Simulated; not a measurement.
Take Bi in the A7 type structure (space group R-3m, No. 166; a = 4.4725 Å, c = 11.2797 Å (hexagonal axes)) as the base.

Method: PBEsol-D3(BJ) (plane waves to 420 eV, PAW, spin-orbit coupling left out).

Before the change:

```
Quantity            Value
---------------  --------
Band gap             zero
c/a ratio           2.522
Volume per atom  32.57 Å³
```

Now apply this change: every Bi is replaced by P; the structure is relaxed again.

Tabulated Pauling electronegativity and covalent radius: Bi 2.02, 1.48 Å; P 2.19, 1.07 Å.

Q: What does the calculation give for the band gap after the change?

A: The band gap is still zero.

Q: Estimate the effect on the c/a ratio.

A: The c/a ratio falls by 0.077 to 2.445.

Q: What does the calculation give for the volume per atom after the change?

A: The volume per atom shrinks by 18.744 Å³, from 32.57 Å³ to 13.82 Å³.

With Bi present, leaving out spin-orbit coupling can change the band edges. Whether these cells are dynamically stable was not tested. For P in this form, whether it has been made was not checked. This is not the structure that P has at room temperature and ambient pressure.

The program is a quantum-chemistry and plane-wave code.
